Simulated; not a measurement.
A periodic model of liquid or glassy (it is in mid-quench) Si$_{24}$O$_{51}$Sc$_{2}$: The frame is taken from the quench, at a set temperature of 2537 K (mean kinetic temperature of the ramp that ends there 2745 K), run with the CHGNet potential and a short-range wall. O atoms were pushed apart under 1.9 Å during the dynamics, to hinder bonds among them. The volume is set by the preparation, not predicted. It is a model cell: composition and starting density were chosen by hand, and all elements were melted together. The stretch lasted under a few ps.

```
CELL_PARAMETERS angstrom
     10.48348     0.00000     0.00000
      0.00000    10.48348     0.00000
      0.00000     0.00000    10.48348
ATOMIC_POSITIONS crystal
  Si 0.07665 0.49589 0.25017
  Si 0.44898 0.40472 0.45620
  Si 0.80929 0.89224 0.17600
  Si 0.42594 0.81259 0.65412
  Si 0.15957 0.86640 0.76053
  Si 0.07756 0.08836 0.81437
  Si 0.10693 0.06259 0.49442
  Si 0.47256 0.46786 0.06206
  Si 0.76530 0.46541 0.73838
  Si 0.61403 0.87525 0.96279
  Si 0.71031 0.56947 0.00650
  Si 0.01171 0.74790 0.30742
  Si 0.97206 0.13562 0.07348
  Si 0.21610 0.45658 0.00124
  Si 0.48461 0.70434 0.42111
  Si 0.17133 0.36521 0.48893
  Si 0.94375 0.85084 0.55557
  Si 0.17191 0.00070 0.28053
  Si 0.85833 0.38508 0.15558
  Si 0.44494 0.92506 0.21377
  Si 0.50893 0.05557 0.75335
  Si 0.65151 0.25709 0.60636
  Si 0.68374 0.72519 0.60397
  Si 0.04500 0.41499 0.74586
  O  0.71721 0.58050 0.64642
  O  0.81283 0.81578 0.61855
  O  0.21944 0.30862 0.98088
  O  0.55914 0.77061 0.68197
  O  0.11748 0.49677 0.11207
  O  0.07896 0.43151 0.61016
  O  0.36515 0.73055 0.53456
  O  0.14685 0.93017 0.90005
  O  0.10433 0.08099 0.13270
  O  0.89415 0.75134 0.19252
  O  0.26597 0.97418 0.42012
  O  0.06452 0.80858 0.66216
  O  0.15252 0.03127 0.68833
  O  0.94115 0.74883 0.45368
  O  0.85210 0.52090 0.06703
  O  0.90402 0.43808 0.82430
  O  0.57791 0.16988 0.70786
  O  0.49217 0.83898 0.05194
  O  0.14557 0.22078 0.54158
  O  0.97543 0.97744 0.49081
  O  0.40339 0.08344 0.86732
  O  0.10067 0.62692 0.30642
  O  0.14691 0.48951 0.83882
  O  0.47686 0.54236 0.39799
  O  0.66604 0.72366 0.95127
  O  0.42636 0.32567 0.05915
  O  0.46843 0.96468 0.65424
  O  0.46293 0.27858 0.34875
  O  0.30384 0.99660 0.17035
  O  0.88908 0.25105 0.08412
  O  0.56322 0.02507 0.21749
  O  0.09683 0.23856 0.77096
  O  0.71072 0.21951 0.47801
  O  0.59905 0.54492 0.11605
  O  0.76477 0.92393 0.03620
  O  0.11561 0.86894 0.25005
  O  0.31505 0.39073 0.54332
  O  0.64020 0.96656 0.84837
  O  0.62339 0.76526 0.44977
  O  0.07724 0.12885 0.35289
  O  0.35363 0.53303 0.00233
  O  0.95406 0.09760 0.92485
  O  0.68192 0.48047 0.88774
  O  0.43449 0.77476 0.30299
  O  0.31288 0.80580 0.75247
  O  0.55649 0.39069 0.58531
  O  0.94109 0.43216 0.29899
  O  0.73773 0.34078 0.22257
  O  0.77295 0.32611 0.66540
  O  0.17894 0.40922 0.34491
  O  0.77948 0.98125 0.28280
  Sc 0.27718 0.14647 0.00445
  Sc 0.63385 0.19820 0.29042
```

The numbers are results of PBE, scalar-relativistic without spin-orbit coupling (plane waves to 420 eV, PAW), not measurements. Sampling: the zone centre alone; Fermi-Dirac width 0.1 eV; no spin polarisation.

Q: What static pressure (without the ions' kinetic part) does the frame have on this sampling and cutoff?

A: 1.10 GPa

Q: What forces act on the atoms?

A: 
| atom | Fx | Fy | Fz |
|---|---|---|---|
| Si1 | -0.23 | -5.41 | 5.87 |
| Si2 | 1.04 | -3.95 | 2.16 |
| Si3 | 1.17 | -3.35 | -1.46 |
| Si4 | -4.94 | 1.97 | -2.38 |
| Si5 | 5.17 | 0.98 | -0.77 |
| Si6 | -0.59 | 2.34 | 0.78 |
| Si7 | 3.98 | 4.66 | -0.18 |
| Si8 | 1.97 | -2.77 | 1.21 |
| Si9 | 0.14 | -2.13 | 2.96 |
| Si10 | 2.10 | -2.39 | 2.60 |
| Si11 | 0.09 | 3.51 | -0.44 |
| Si12 | -0.64 | 3.48 | -0.85 |
| Si13 | 3.56 | -4.14 | -1.40 |
| Si14 | -1.33 | 1.05 | -5.38 |
| Si15 | -2.38 | -3.17 | 1.75 |
| Si16 | 0.85 | -1.92 | 3.65 |
| Si17 | 0.97 | -1.70 | 4.75 |
| Si18 | 2.76 | 4.32 | 0.97 |
| Si19 | 0.20 | 3.46 | 2.60 |
| Si20 | 1.08 | -2.09 | -2.63 |
| Si21 | -0.28 | -1.47 | 9.46 |
| Si22 | -2.52 | 3.38 | -1.40 |
| Si23 | 0.48 | 1.69 | -1.58 |
| Si24 | 0.27 | -2.37 | 8.25 |
| O25 | 1.06 | 0.24 | 0.09 |
| O26 | -3.16 | -0.02 | 2.05 |
| O27 | -1.68 | -0.86 | 0.61 |
| O28 | 5.90 | -3.66 | 2.26 |
| O29 | 1.24 | -0.21 | -4.38 |
| O30 | 0.54 | 1.50 | -6.82 |
| O31 | 2.80 | 0.36 | -0.88 |
| O32 | -1.52 | 1.95 | -0.48 |
| O33 | -1.67 | 1.36 | -1.88 |
| O34 | 0.00 | 1.89 | 1.19 |
| O35 | -4.39 | 1.91 | 0.13 |
| O36 | -2.43 | -0.91 | -1.05 |
| O37 | -0.78 | -2.49 | -0.90 |
| O38 | 1.96 | -3.63 | -6.50 |
| O39 | -1.10 | -0.77 | 0.39 |
| O40 | 0.78 | 1.18 | -3.24 |
| O41 | 2.85 | 4.20 | -1.63 |
| O42 | -0.87 | 2.40 | 2.21 |
| O43 | -0.61 | -2.35 | -0.58 |
| O44 | 0.64 | 3.14 | 0.75 |
| O45 | -0.80 | 0.54 | 0.35 |
| O46 | 0.56 | 3.82 | 1.33 |
| O47 | 0.97 | 0.20 | 2.83 |
| O48 | 0.37 | 3.10 | -0.68 |
| O49 | 1.90 | -2.96 | 0.19 |
| O50 | 2.50 | -0.57 | 1.19 |
| O51 | -2.94 | -3.19 | -5.45 |
| O52 | 1.01 | 2.17 | 1.38 |
| O53 | 1.17 | -0.19 | 1.23 |
| O54 | -0.29 | 2.83 | 0.15 |
| O55 | -2.17 | -0.39 | 0.72 |
| O56 | -1.50 | -0.03 | 1.32 |
| O57 | -0.34 | -2.71 | -3.94 |
| O58 | -1.80 | -0.93 | -0.66 |
| O59 | -0.64 | -0.31 | -0.04 |
| O60 | -4.37 | -5.62 | 0.77 |
| O61 | 0.81 | 0.83 | -1.17 |
| O62 | -2.74 | 1.97 | -2.69 |
| O63 | 1.90 | -1.75 | 2.69 |
| O64 | 1.46 | -3.34 | -2.10 |
| O65 | -2.63 | 3.08 | -0.66 |
| O66 | 1.28 | -0.81 | -1.42 |
| O67 | -0.23 | -1.07 | -3.26 |
| O68 | -1.04 | 4.71 | -5.01 |
| O69 | -4.21 | 0.58 | 2.03 |
| O70 | -0.86 | -1.46 | -1.57 |
| O71 | 0.23 | -0.11 | -4.18 |
| O72 | -3.84 | -1.09 | 0.88 |
| O73 | 1.14 | 2.24 | 2.76 |
| O74 | -1.22 | 0.82 | -2.13 |
| O75 | 0.99 | 2.23 | 2.61 |
| Sc76 | 3.79 | -1.91 | 0.29 |
| Sc77 | -0.92 | 0.15 | 2.40 |
(forces in eV/Å)
